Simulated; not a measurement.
Amorphous cells of 8 compositions: the gap between the highest filled and lowest empty level at the zone centre, by PBE and by a single point of HSE06 on the same geometry (PBE, scalar-relativistic without spin-orbit coupling (plane waves to 420 eV, PAW); exact exchange cut at the cells' faces). The networks come from melt-quench runs on the CHGNet potential at compositions and starting densities chosen by hand, with anions pushed apart in the CHGNet dynamics, and DFT then relaxed them. The cells are small and were quenched far faster than real films, so single cells scatter. Defect or tail levels can set these gaps. The rows are the first to finish with both values and no moments.

```json
[
 {"cell": "A (In22WO36, 6.62 g/cm3)", "PBE gap x (eV)": "0.47", "HSE06 gap y (eV)": "1.85"},
 {"cell": "B (In12Ga6Zn6O33, 5.63 g/cm3)", "PBE gap x (eV)": "0.52", "HSE06 gap y (eV)": "1.98"},
 {"cell": "C (In6Ga6Zn14O32, 5.59 g/cm3)", "PBE gap x (eV)": "0.63", "HSE06 gap y (eV)": "2.20"},
 {"cell": "D (In9Ga9Zn9O36, 5.90 g/cm3)", "PBE gap x (eV)": "0.70", "HSE06 gap y (eV)": "2.26"},
 {"cell": "E (In10Ga10Zn5O35, 6.08 g/cm3)", "PBE gap x (eV)": "0.84", "HSE06 gap y (eV)": "2.43"},
 {"cell": "F (Ga30O45, 4.86 g/cm3)", "PBE gap x (eV)": "1.48", "HSE06 gap y (eV)": "3.16"},
 {"cell": "G (Al32O48, 3.00 g/cm3)", "PBE gap x (eV)": "3.28", "HSE06 gap y (eV)": "withheld"},
 {"cell": "H (Hf18O36, 9.17 g/cm3)", "PBE gap x (eV)": "3.79", "HSE06 gap y (eV)": "5.31"}
]
```

### Question
Fit a straight line through the 7 full rows and predict the withheld value for G (Al32O48, 3.00 g/cm3).

### Answer
Means: x = 1.204, y = 2.741. Slope = Σ(Δx Δy) / Σ(Δx²) = 8.6 / 8.486 = 1.01; the r.m.s. residual is 0.088. Prediction: 2.741 + 1.01 × (3.28 − 1.204) = 4.84. The run gave 4.97, 0.13 above the line.
